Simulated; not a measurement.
A user runs the unnamed code on BaGaSiH (P3m1, 4 atoms in the cell) and asks whether the run is sound. The aim is a self-consistent single point with DFT, PBEsol, plane waves, default PAW files made with PBE.

Cell that was meant: a = 4.3015 Å, b = 4.3015 Å, c = 5.2703 Å, α = 90.00°, β = 90.00°, γ = 120.00°.

Part of the input:

Unnamed-code input:
```yaml
    - { symbol: Si, position: [0.333333, 0.666667, 0.455500] }
    - { symbol: Ga, position: [0.666667, 0.333333, 0.542300] }
basis:
  ecutwfc: 145.0
kpoints:
  mp_grid:
    grid: [7, 7, 5]
[...]
scf:
  occupations:
    method: cold
    width: 0.2
output:
  forces: true
  eigenvalues: true
```

The program printed (abridged):

```
   [... lines left out ...]
PAW frozen core: Ga, regenerated for the run's functional, and the local potential with it
Initial density: superposition of atomic densities (neutral atoms: chi_scale 0, normalization atom), corrected by the library's trained network
Initial wavefunctions: pseudopotential atomic-orbital guess
Eigensolver: davidson
Functional: x = pbesol(κ = 0.804, μ = 0.12345679012345678), c = pbesol(β = 0.046)
SCF iter   1: F=—  HF=-10215.574461 eV  |F-HF|=—  |Δ(HF+E_count)|=         —  Δρ=1.47e-1  dr2=8.22e0  ethr=1.77e-3  ⟨swp⟩=5.1  Hψ=2837  notcnv=0
all-band conjugate gradients solve this SCF's bands
preconditioner: auto → Resta (q_TF=auto, 2.270 Å⁻¹)
   [... lines left out ...]
SCF iter  10: F=—  HF=-10199.730360 eV  |F-HF|=—  |Δ(HF+E_count)|=   1.42e-6  S|Δr|=   3.53e-7  Δρ=4.64e-5  dr2=3.63e-6  ethr=1.94e-11  ⟨swp⟩=4.0  Hψ=1571  notcnv=0
SCF iter  11: F=—  HF=-10199.730359 eV  |F-HF|=—  |Δ(HF+E_count)|=   8.76e-7  S|Δr|=   4.98e-8  Δρ=9.84e-6  dr2=1.27e-7  ethr=1.94e-11  ⟨swp⟩=3.0  Hψ=1192  notcnv=0
SCF iter  12: F=-10199.730359 eV  HF=-10199.730359 eV  |F-HF|=3.93e-9  |Δ(HF+E_count)|=   2.27e-8  S|Δr|=   1.15e-9  Δρ=2.40e-6  dr2=7.89e-9  ethr=1.94e-11  ⟨swp⟩=4.0  Hψ=1676  notcnv=0
SCF 1 converged in 12 iterations: F = -10199.730359 eV  dr2 = 7.89e-9
Stability not checked (fill_not_monotonic)
Free energy (F): -10199.730359 eV
F+E_penalty+E_count: -10199.730360 eV  (lagrangian_ev)
Internal energy: -10199.730359 eV  (E = F + TS)
E sigma→0 (E₀):  -10199.730359 eV
Fermi energy:    7.725223 eV
Smearing:        width narrowed from 0.2000 eV (input) to 0.0503 eV after iteration 8, whose occupations did not sum to the number of electrons (Fermi level in …
--- Forces (eV/Å), atoms counted from 1 ---
   [... lines left out ...]
  atom   4  Ga     0.00000000     0.00000000     0.67951950
--- Stress (GPa, compression-positive) ---
       -5.772041       0.000000       0.000000
        0.000000      -5.772041       0.000000
        0.000000       0.000000      -4.983200
  P = ⅓ Tr σ = -5.5091 GPa (-55.091 kbar)
  The stress holds the Pulay correction. Without it, at fixed plane waves, as pw.x and ABINIT print it: P = -238.8590 GPa
```

Question: Is anything amiss in this input, and did it matter?

Answer: The run is not sound. The fault is a basis or grid far too coarse for these potentials. The error of an incomplete plane-wave basis or grid does not cancel at such settings. To fix it, restore the cutoff that the potentials need and check convergence. The run converged in 12 iterations without an error; against the sound input the free energy goes up by 11.3 eV/atom, the pressure goes from -2.64 to -5.51 GPa, the largest force goes from 0.018 to 0.680 eV/Å and the gap on the mesh goes from 0.750 to 0.345 eV. At a fixed set of plane waves, without the program's Pulay estimate, the pressure is -238.86 GPa against -2.68 GPa.

An input that runs soundly differs in these lines (not the only fix; some lines may just follow from the change or write a value another way):
```diff
-  ecutwfc: 145.0
+  ecutwfc: 420.0 eV
-    width: 0.2
+    width: 0.2 eV
```

With that input, the run converged in 9 iterations: free energy E − TS (on the zero of these files) -10244.8175 eV; top of the valence band (on the code's own zero) 7.56 eV; gap on the k-point mesh 0.75 eV; pressure -2.64 GPa; largest force (vector length) 0.018 eV/Å (DFT, PBEsol, plane waves, default PAW files made with PBE).

On the sound input: the starting cell comes from a database of published, mostly measured structures (it also holds non-ambient and calculated ones), without a prior relaxation at this level. The unnamed code's pressure includes its estimate of the finite-basis (Pulay) stress.
